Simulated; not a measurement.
Consider SnO₂ in the rutile structure (space group P4_2/mnm, No. 136; a = 4.828 Å, c = 3.238 Å). Axes: x, y, z lie along a, b, c of the conventional cell.

Method: PBE (plane waves to 420 eV, PAW, no spin-orbit coupling).

Strains are applied to the cell and any free atomic positions relax.

One change was made to it. Results:

The energy goes up by 2.1 meV/atom; the pressure (mean of the normal stresses, compression positive) goes from zero to 0.39 GPa.

Q: What was done to the base?
A) isotropic strain +4.99 %
B) uniaxial strain ε_yy = −0.26 %
C) strain tensor (xx, yy, zz, yz, xz, xy) = (+1.28, −0.57, −0.89, +1.22, −0.73, +0.69) %
D) uniaxial strain ε_xx = +0.97 %
E) strain tensor (xx, yy, zz, yz, xz, xy) = (−0.57, +0.17, +0.14, +0.11, −1.03, +0.41) %

A: E, strain tensor (xx, yy, zz, yz, xz, xy) = (−0.57, +0.17, +0.14, +0.11, −1.03, +0.41) %. For comparison, the energy relative to the base in the other runs: uniaxial strain ε_yy = −0.26 % gives +0.1 meV/atom; strain tensor (xx, yy, zz, yz, xz, xy) = (+1.28, −0.57, −0.89, +1.22, −0.73, +0.69) % gives +5.4 meV/atom; uniaxial strain ε_xx = +0.97 % gives +0.8 meV/atom; isotropic strain +4.99 % gives +126 meV/atom.

Stability against distortions was not tested. All final runs are without spin polarisation. Gaps under 0.05 eV, about the width of the smearing, are given as zero.

The program is a code for electronic structure.
